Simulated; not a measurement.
## What 4 layers does to Bi2Se3

The parent structure is Bi2Se3 in the Bi2Te3 type structure (space group R-3m, No. 166; a = 4.144 Å, c = 28.445 Å (hexagonal axes)).

Now apply this change: a free-standing slab of 4 layers (20 atoms, 5 a layer) is cut normal to the stacking axis, with 15 Å of vacuum and the in-plane cell relaxed.

Calculations: plane-wave PAW DFT at the PBE-D3(BJ) level (unnamed code 420 eV), spin-orbit coupling left out, earlier PAW set. k-mesh 9×9×1 (Γ-centred); smearing 0.05 eV (Fermi–Dirac), for the changed cell.

```csv
quantity,base,changed,shift
layer's space group (with vacuum),–,P-3m1 (No. 164),–
shortest interatomic distance,5.410 bohr,5.404 bohr,-0.006 bohr
band gap,0.16 eV,0.32 eV,+0.16 eV
gap character,–,direct at Γ,–
"valence-band top at Γ (three highest levels, from the VBM)","0.00, -1.25, -1.25 eV","0.00, -0.19, -0.35 eV",–
excess energy per area of both faces (slab less bulk energy over the cell's area: twice a surface energy),–,0.41 J/m²,–
thickness between the outermost nuclei,–,35.48 Å,–
in-plane lattice parameter a,7.832 bohr,7.822 bohr,-0.010 bohr
```

Final structure:

```xyz
20
Lattice="4.1393 0.0000 0.0000 2.0697 3.5848 0.0000 0.0000 0.0000 50.4323" Properties=species:S:1:pos:R:3 pbc="T T T"
Se     3.1045     0.5975     7.4781
Bi     5.1742     1.7924     9.0485
Se     1.0348    -0.5975    10.9804
Bi     3.1045     0.5975    12.9035
Se     5.1742     1.7924    14.4800
Se     5.1742    -0.5975    16.9747
Bi     7.2438     0.5975    18.5489
Se     3.1045    -1.7924    20.4728
Bi     5.1742    -0.5975    22.3955
Se     7.2438     0.5975    23.9702
Se     7.2438    -1.7924    26.4621
Bi     9.3135    -0.5975    28.0368
Se     5.1742    -2.9873    29.9595
Bi     7.2438    -1.7924    31.8834
Se     9.3135    -0.5975    33.4576
Se     9.3135    -2.9873    35.9524
Bi    11.3832    -1.7924    37.5288
Se     7.2438    -4.1822    39.4519
Bi     9.3135    -2.9873    41.3838
Se    11.3832    -1.7924    42.9542
```

The excess energy carries the mismatch between the slab's and the bulk's meshes. Spin-orbit coupling, missing from the scalar runs, can matter with Bi. No phonon test of stability was made. The zero or small gap of Bi2Se3 can change with the level of theory. Labels are those of the standard path for the cell's own space group.
